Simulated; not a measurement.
Consider a periodic stack without vacuum, hcp Ru (1 0 0) on monoclinic HfO2 (1 0 0) (film strained to the substrate, started from cuts of the bulks and a machine-learned relaxation): substrate slab O60Hf24, film Ru56, surface cells [[0, 3], [-1, 0]] and [[-5, 2], [-1, -1]], film strained by -0.2 and +2.5 %, outermost planes O/O and Ru/Ru as cut, which need not be the usual terminations and can put a slab off its formula. Its start:

```yaml
crystal:
  lattice:
    - [16.05737, 0.00000, -0.02613]
    - [0.00000, 5.21201, -0.00485]
    - [1.74643, -0.89548, 21.69483]
  atoms:
    - { symbol: O, position: [0.15954, 0.80233, 0.05287] }
    - { symbol: O, position: [0.49319, 0.79381, 0.05981] }
    - { symbol: O, position: [0.83818, 0.70124, 0.04803] }
    - { symbol: O, position: [0.91741, 0.17505, 0.02582] }
    - { symbol: O, position: [0.25645, 0.23911, 0.04431] }
    - { symbol: O, position: [0.59099, 0.11109, 0.01890] }
    - { symbol: O, position: [0.08300, 0.31520, 0.02038] }
    - { symbol: O, position: [0.43206, 0.32073, 0.02879] }
    - { symbol: O, position: [0.76200, 0.27664, 0.02738] }
    - { symbol: O, position: [0.99950, 0.71371, 0.05504] }
    - { symbol: O, position: [0.33426, 0.71898, 0.05244] }
    - { symbol: O, position: [0.66115, 0.69448, 0.06043] }
    - { symbol: Hf, position: [0.08786, 0.53603, 0.10376] }
    - { symbol: Hf, position: [0.41811, 0.53904, 0.10862] }
    - { symbol: Hf, position: [0.74845, 0.53625, 0.10553] }
    - { symbol: Hf, position: [0.91097, 0.47082, 0.20717] }
    - { symbol: Hf, position: [0.24365, 0.46953, 0.21050] }
    - { symbol: Hf, position: [0.57743, 0.46933, 0.21241] }
    - { symbol: Hf, position: [0.07607, 0.05285, 0.20776] }
    - { symbol: Hf, position: [0.41109, 0.05760, 0.21172] }
    - { symbol: Hf, position: [0.74463, 0.05610, 0.21102] }
    - { symbol: Hf, position: [0.91427, 0.95946, 0.09861] }
    - { symbol: Hf, position: [0.25403, 0.95363, 0.10375] }
    - { symbol: Hf, position: [0.58784, 0.94415, 0.10840] }
    - { symbol: O, position: [0.06898, 0.85315, 0.28800] }
    - { symbol: O, position: [0.40168, 0.85512, 0.29201] }
    - { symbol: O, position: [0.73538, 0.85387, 0.29144] }
    - { symbol: O, position: [0.84670, 0.19582, 0.25771] }
    - { symbol: O, position: [0.17955, 0.19252, 0.25758] }
    - { symbol: O, position: [0.51324, 0.19268, 0.26097] }
    - { symbol: O, position: [0.01289, 0.34878, 0.25552] }
    - { symbol: O, position: [0.34675, 0.34857, 0.26031] }
    - { symbol: O, position: [0.67956, 0.34790, 0.26009] }
    - { symbol: O, position: [0.90198, 0.70257, 0.28806] }
    - { symbol: O, position: [0.23543, 0.69799, 0.29054] }
    - { symbol: O, position: [0.56760, 0.69668, 0.29293] }
    - { symbol: O, position: [0.15861, 0.25337, 0.14607] }
    - { symbol: O, position: [0.49505, 0.25771, 0.14764] }
    - { symbol: O, position: [0.82667, 0.25068, 0.14555] }
    - { symbol: O, position: [0.83298, 0.75200, 0.16597] }
    - { symbol: O, position: [0.16912, 0.74645, 0.16722] }
    - { symbol: O, position: [0.50139, 0.74880, 0.17184] }
    - { symbol: O, position: [0.00253, 0.75599, 0.16772] }
    - { symbol: O, position: [0.33396, 0.76534, 0.17104] }
    - { symbol: O, position: [0.66662, 0.76335, 0.17561] }
    - { symbol: O, position: [0.99320, 0.24553, 0.14200] }
    - { symbol: O, position: [0.32868, 0.25090, 0.14854] }
    - { symbol: O, position: [0.66109, 0.24781, 0.14582] }
    - { symbol: Hf, position: [0.00394, 0.57792, 0.33596] }
    - { symbol: Hf, position: [0.33859, 0.57675, 0.33985] }
    - { symbol: Hf, position: [0.67119, 0.58067, 0.34050] }
    - { symbol: Hf, position: [0.83586, 0.51424, 0.44289] }
    - { symbol: Hf, position: [0.16372, 0.51246, 0.43984] }
    - { symbol: Hf, position: [0.49677, 0.50634, 0.44635] }
    - { symbol: Hf, position: [0.99573, 0.10692, 0.44150] }
    - { symbol: Hf, position: [0.32925, 0.09256, 0.44650] }
    - { symbol: Hf, position: [0.66546, 0.10251, 0.44387] }
    - { symbol: Hf, position: [0.83827, 0.99598, 0.33800] }
    - { symbol: Hf, position: [0.17084, 0.99212, 0.33728] }
    - { symbol: Hf, position: [0.50405, 0.99145, 0.34123] }
    - { symbol: O, position: [0.98991, 0.92893, 0.52817] }
    - { symbol: O, position: [0.29890, 0.91541, 0.52425] }
    - { symbol: O, position: [0.63806, 0.93771, 0.52476] }
    - { symbol: O, position: [0.76155, 0.28038, 0.49597] }
    - { symbol: O, position: [0.10399, 0.21210, 0.48392] }
    - { symbol: O, position: [0.43579, 0.20923, 0.49143] }
    - { symbol: O, position: [0.93457, 0.39140, 0.48490] }
    - { symbol: O, position: [0.26215, 0.38900, 0.49125] }
    - { symbol: O, position: [0.59713, 0.39533, 0.49303] }
    - { symbol: O, position: [0.81206, 0.73806, 0.52613] }
    - { symbol: O, position: [0.13978, 0.70394, 0.52547] }
    - { symbol: O, position: [0.45977, 0.70788, 0.52648] }
    - { symbol: O, position: [0.08050, 0.29964, 0.37655] }
    - { symbol: O, position: [0.41496, 0.30230, 0.38191] }
    - { symbol: O, position: [0.75057, 0.30922, 0.37998] }
    - { symbol: O, position: [0.75533, 0.80504, 0.40544] }
    - { symbol: O, position: [0.08832, 0.78668, 0.40051] }
    - { symbol: O, position: [0.42062, 0.79011, 0.40490] }
    - { symbol: O, position: [0.92176, 0.80922, 0.40190] }
    - { symbol: O, position: [0.25425, 0.79897, 0.40350] }
    - { symbol: O, position: [0.58745, 0.80004, 0.40547] }
    - { symbol: O, position: [0.91525, 0.28738, 0.37342] }
    - { symbol: O, position: [0.24755, 0.28162, 0.37872] }
    - { symbol: O, position: [0.58252, 0.28116, 0.38073] }
    - { symbol: Ru, position: [0.10466, 0.75669, 0.65344] }
    - { symbol: Ru, position: [0.96164, 0.46650, 0.64852] }
    - { symbol: Ru, position: [0.68162, 0.90501, 0.64778] }
    - { symbol: Ru, position: [0.82409, 0.19718, 0.64835] }
    - { symbol: Ru, position: [0.53762, 0.63834, 0.64502] }
    - { symbol: Ru, position: [0.39452, 0.33988, 0.64922] }
    - { symbol: Ru, position: [0.24856, 0.05740, 0.64169] }
    - { symbol: Ru, position: [0.19770, 0.45823, 0.57762] }
    - { symbol: Ru, position: [0.09591, 0.04586, 0.56555] }
    - { symbol: Ru, position: [0.75150, 0.48034, 0.58049] }
    - { symbol: Ru, position: [0.89974, 0.79956, 0.58359] }
    - { symbol: Ru, position: [0.60681, 0.23445, 0.57786] }
    - { symbol: Ru, position: [0.46765, 0.04605, 0.57214] }
    - { symbol: Ru, position: [0.34595, 0.67571, 0.57480] }
    - { symbol: Ru, position: [0.16266, 0.94314, 0.75380] }
    - { symbol: Ru, position: [0.02045, 0.63238, 0.75661] }
    - { symbol: Ru, position: [0.73722, 0.06968, 0.75969] }
    - { symbol: Ru, position: [0.87593, 0.36055, 0.75691] }
    - { symbol: Ru, position: [0.59495, 0.78290, 0.75298] }
    - { symbol: Ru, position: [0.45268, 0.51175, 0.75348] }
    - { symbol: Ru, position: [0.30966, 0.20088, 0.74946] }
    - { symbol: Ru, position: [0.24848, 0.57184, 0.68284] }
    - { symbol: Ru, position: [0.10462, 0.26745, 0.68105] }
    - { symbol: Ru, position: [0.81438, 0.70887, 0.68756] }
    - { symbol: Ru, position: [0.96172, 0.98174, 0.68433] }
    - { symbol: Ru, position: [0.67405, 0.41416, 0.68820] }
    - { symbol: Ru, position: [0.53590, 0.13503, 0.68616] }
    - { symbol: Ru, position: [0.39266, 0.84757, 0.68019] }
    - { symbol: Ru, position: [0.23148, 0.09059, 0.85350] }
    - { symbol: Ru, position: [0.08167, 0.79994, 0.86297] }
    - { symbol: Ru, position: [0.80301, 0.22736, 0.87019] }
    - { symbol: Ru, position: [0.93851, 0.52175, 0.86681] }
    - { symbol: Ru, position: [0.65195, 0.96694, 0.86357] }
    - { symbol: Ru, position: [0.51371, 0.67877, 0.86218] }
    - { symbol: Ru, position: [0.36793, 0.39802, 0.86061] }
    - { symbol: Ru, position: [0.30634, 0.71117, 0.78957] }
    - { symbol: Ru, position: [0.16426, 0.45520, 0.78764] }
    - { symbol: Ru, position: [0.87718, 0.86901, 0.79561] }
    - { symbol: Ru, position: [0.01528, 0.14895, 0.79111] }
    - { symbol: Ru, position: [0.73213, 0.57241, 0.79851] }
    - { symbol: Ru, position: [0.58710, 0.29365, 0.79613] }
    - { symbol: Ru, position: [0.44598, 0.02072, 0.79325] }
    - { symbol: Ru, position: [0.25973, 0.22701, 0.96028] }
    - { symbol: Ru, position: [0.12623, 0.98807, 0.97561] }
    - { symbol: Ru, position: [0.86273, 0.42434, 0.97908] }
    - { symbol: Ru, position: [0.01825, 0.57200, 0.96940] }
    - { symbol: Ru, position: [0.69386, 0.10665, 0.96716] }
    - { symbol: Ru, position: [0.53095, 0.82612, 0.97082] }
    - { symbol: Ru, position: [0.39376, 0.54057, 0.97023] }
    - { symbol: Ru, position: [0.36681, 0.91201, 0.89934] }
    - { symbol: Ru, position: [0.21930, 0.63079, 0.90340] }
    - { symbol: Ru, position: [0.94216, 0.02971, 0.90565] }
    - { symbol: Ru, position: [0.08844, 0.28982, 0.88873] }
    - { symbol: Ru, position: [0.79427, 0.74602, 0.90143] }
    - { symbol: Ru, position: [0.65255, 0.48035, 0.90401] }
    - { symbol: Ru, position: [0.50490, 0.19932, 0.90437] }
```

The start was prepared with a machine-learned potential, and the result is one local minimum, with the in-plane cell held and forces under 0.04 eV/Å; the film can end far from its bulk form.

Calculation: PBE (plane waves to 420 eV, PAW). Scalar-relativistic, without spin–orbit coupling; the runs are not spin-polarised; PBE gaps are too small against experiment. Its k-point mesh 2×5×1, Fermi–Dirac width 0.05 eV.

Task: Predict the relaxed interface.

Result: The interface area is 83.7 Å², the period comes out as 21.37 Å and the gaps between the outermost planes at the two interfaces is 0.70 and 0.70 Å. The O–Ru contacts across the interfaces within 1.22 times the sum of covalent radii is 40, mean 2.09 Å and the Hf–Ru contacts across the interfaces within 1.22 times the sum of covalent radii is 29, mean 3.52 Å.
